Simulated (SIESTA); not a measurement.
# A self-consistent single point of NaBi (P4/mmm, 2 atoms in the cell) with SIESTA

Method of the run: SIESTA with GGA PBEsol, numerical atomic orbitals DZP, PseudoDojo PBEsol standard norm-conserving potentials (rewritten from UPF to PSML).

This input was run:

```
# files in the folder: Na.psml Bi.psml (PseudoDojo PBEsol standard)
SystemName  NaBi
SystemLabel NaBi

NumberOfAtoms                2
NumberOfSpecies              2
%block ChemicalSpeciesLabel
  1 11 Na
  2 83 Bi
%endblock ChemicalSpeciesLabel
LatticeConstant              1.0 Bohr
%block LatticeVectors
     6.434895400    0.000000000    0.000000000
     0.000000000    6.434895400    0.000000000
     0.000000000    0.000000000    9.197561610
%endblock LatticeVectors
AtomicCoordinatesFormat      Bohr
%block AtomicCoordinatesAndAtomicSpecies
     3.217447700    3.217447700    4.598780805  1
     0.000000000    0.000000000    0.000000000  2
%endblock AtomicCoordinatesAndAtomicSpecies

XC.functional                GGA
XC.authors                   PBEsol
PAO.BasisSize                DZP
PAO.EnergyShift              0.01 Ry
MeshCutoff                   300 Ry
%block kgrid.MonkhorstPack
   10   0   0  0.0
    0  10   0  0.0
    0   0   7  0.0
%endblock kgrid.MonkhorstPack
OccupationFunction           FD
ElectronicTemperature        0.1 eV

MaxSCFIterations             150
SCF.Mixer.Method             Broyden
SCF.Mixer.Weight             0.1
SCF.Mixer.History            6
SCF.DM.Tolerance             1.0E-04
Diag.ParallelOverK           true
WriteForces                  true
```

Output (repeated stretches shortened):

```
reinit: Reading from file input.fdf

reinit: System Name: NaBi
reinit: System Label: NaBi

coor:   Atomic-coordinates input format  =     Cartesian coordinates
coor:                                            (in Bohr units)

siesta: Atomic coordinates (Bohr) and species
siesta:      3.21745   3.21745   4.59878  1        1
siesta:      0.00000   0.00000   0.00000  2        2

siesta: System type = bulk

initatomlists: Number of atoms, orbitals, and projectors:      2    27    40

siesta: ******************** Simulation parameters ****************************
redata: Spin configuration                          = none
redata: Time-Reversal Symmetry                      = T
redata: Number of Atomic Species                    =        2
redata: Mesh Cutoff                                 =   300.0000 Ry
redata: Net charge of the system                    =     0.0000 |e|
redata: Min. number of SCF Iter                     =        0
redata: Max. number of SCF Iter                     =      150
redata: SCF convergence failure will abort job
redata: SCF mix quantity                            = Hamiltonian
redata: Mix DM or H after convergence               =   F
redata: Recompute H after scf cycle                 =   F
redata: Mix DM in first SCF step                    =   T
redata: No kicks to SCF
redata: DM Mixing Weight for Kicks                  =     0.5000
redata: Require Harris convergence for SCF          =   F
redata: Harris energy tolerance for SCF             =     0.000100 eV
redata: Require DM convergence for SCF              =   T
redata: DM tolerance for SCF                        =     0.000100
redata: Require EDM convergence for SCF             =   F
redata: EDM tolerance for SCF                       =     0.001000 eV
redata: Require H convergence for SCF               =   T
redata: Hamiltonian tolerance for SCF               =     0.001000 eV
redata: Require (free) Energy convergence for SCF   =   F
redata: (free) Energy tolerance for SCF             =     0.000100 eV
redata: Using DFT-D3 dispersion                     =   F
redata: Using Saved Data (generic)                  =   F
redata: Method of Calculation                       = Diagonalization
redata: Electronic Temperature                      =  1160.4518 K
redata: Number of TDED substeps                     =        3
redata: Dynamics option                             = Single-point calculation
redata: Save all siesta data in one NC              =   F
redata: ***********************************************************************

%block SCF.Mixers
  Broyden
%endblock SCF.Mixers

%block SCF.Mixer.Broyden
  # Mixing method
  method broyden

  # Mixing options
  weight 0.1000
  weight.linear 0.1000
  weight.prime 0.1000
  history 6
%endblock SCF.Mixer.Broyden

DM_history_depth set to one: no extrapolation allowed by default for geometry relaxation
Size of DM history Fstack: 1
Total number of electrons:    24.000000
Total ionic charge:    24.000000

* ProcessorY, Blocksize:    1  28

* Orbital distribution balance (max,min):    27    27

k-point displ. along   1 input, could be:     0.00    0.50
k-point displ. along   2 input, could be:     0.00    0.50
 Kpoints in:          400 . Kpoints trimmed:          360

siesta: k-grid: Number of k-points = 360
siesta: k-points from Monkhorst-Pack grid
siesta: k-cutoff (effective) =    17.026 Ang
siesta: k-point supercell and displacements
siesta: k-grid:    10     0     0      0.000
siesta: k-grid:     0    10     0      0.000
siesta: k-grid:     0     0     7      0.000

diag: Algorithm                                     = D&C
diag: Parallel over k                               =   F
diag: Use parallel 2D distribution                  =   F
diag: Parallel block-size                           = 28
diag: Parallel distribution                         =     1 x     1
diag: Used triangular part                          = Lower
diag: Absolute tolerance                            =  0.100E-15
diag: Orthogonalization factor                      =  0.100E-05
diag: Memory factor                                 =  1.0000

superc: Internal auxiliary supercell:     7 x     7 x     5  =     245
superc: Number of atoms, orbitals, and projectors:    490   6615   9800

                        Single-point calculation

superc: Internal auxiliary supercell:     7 x     7 x     5  =     245
superc: Number of atoms, orbitals, and projectors:    490   6615   9800

outcell: Unit cell vectors (Ang):
        3.405200    0.000000    0.000000
        0.000000    3.405200    0.000000
        0.000000    0.000000    4.867140

outcell: Cell vector modules (Ang)   :    3.405200    3.405200    4.867140
outcell: Cell angles (23,13,12) (deg):     90.0000     90.0000     90.0000
outcell: Cell volume (Ang**3)        :     56.4364
new_DM -- step:     1
Initializing Density Matrix...

Attempting to read DM from file... Failed...
DM filled with atomic data:

InitMesh: MESH = 36 x 36 x 54 = 69984
InitMesh: Mesh cutoff (required, used) =   300.000   308.903 Ry

stepf: Fermi-Dirac step function

        iscf     Eharris(eV)        E_KS(eV)     FreeEng(eV)     dDmax    Ef(eV) dHmax(eV)
   scf:    1    -3463.588281    -3463.241638    -3463.269068  0.816851 -3.701549  3.115038
   scf:    2    -3463.348757    -3463.296000    -3463.323339  0.022312 -3.744432  2.624410
   scf:    3    -3463.522682    -3463.430479    -3463.457128  0.108893 -3.966634  0.739802
   scf:    4    -3463.434877    -3463.432751    -3463.459427  0.009845 -3.960149  0.449966
   scf:    5    -3463.435631    -3463.434550    -3463.461354  0.012789 -3.922152  0.012991
   scf:    6    -3463.434576    -3463.434563    -3463.461359  0.000242 -3.921618  0.007715
   scf:    7    -3463.434623    -3463.434593    -3463.461366  0.000533 -3.921271  0.004016
   scf:    8    -3463.434643    -3463.434619    -3463.461369  0.000504 -3.921017  0.000935
   scf:    9    -3463.434628    -3463.434623    -3463.461369  0.000109 -3.920982  0.000433
   scf:   10    -3463.434624    -3463.434624    -3463.461369  0.000022 -3.920988  0.000388

SCF Convergence by DM+H criterion
max |DM_out - DM_in|         :     0.0000216343
max |H_out - H_in|      (eV) :     0.0003882807
SCF cycle converged after 10 iterations

Using DM_out to compute the final energy and forces

siesta: E_KS(eV) =            -3463.4346

siesta: E_KS - E_eggbox =     -3463.4346

siesta: Atomic forces (eV/Ang):
     1    0.000000    0.000000    0.000000
     2    0.000000    0.000000   -0.000000
   Tot    0.000000    0.000000    0.000000
   Max    0.000000
   Res    0.000000    sqrt( Sum f_i^2 / 3N )
   Max    0.000000    constrained

Stress tensor Voigt[x,y,z,yz,xz,xy] (kbar):        2.94        2.94       12.20       -0.00       -0.00       -0.00
(Free)E + p*V (eV/cell)    -3463.6736
Target enthalpy (eV/cell)    -3463.4614

siesta: Program's energy decomposition (eV):
siesta: Ebs     =      -599.126999
siesta: Eions   =      3929.895798
siesta: Ena     =       211.314651
siesta: Ekin    =      1810.121750
siesta: Enl     =      -813.451075
siesta: Eso     =         0.000000
siesta: Edftu   =         0.000000
siesta: DEna    =        18.497370
siesta: DUscf   =         0.469466
siesta: DUext   =         0.000000
siesta: Ex      =      -710.107355
siesta: Ec      =       -50.383632
siesta: Exc     =      -760.490987
siesta: Eharris =     -3463.434624
siesta: Etot    =     -3463.434624
siesta: FreeEng =     -3463.461369

siesta: Stress tensor (static) (eV/Ang**3):
siesta:     0.001833    0.000000   -0.000000
siesta:    -0.000000    0.001833   -0.000000
siesta:    -0.000000   -0.000000    0.007616

siesta: Cell volume =         56.436372 Ang**3

siesta: Pressure (static):
siesta:                Solid            Molecule  Units
siesta:          -0.00004096         -0.00004096  Ry/Bohr**3
siesta:          -0.00376064         -0.00376064  eV/Ang**3
siesta:          -6.02520251         -6.02520251  kBar
```

The run converged in 10 iterations.

The starting cell comes from a database of computed structures (which also holds hypothetical and non-ambient phases and stackings), without a prior relaxation at this level. Values carry the incompleteness of an atom-centred basis.
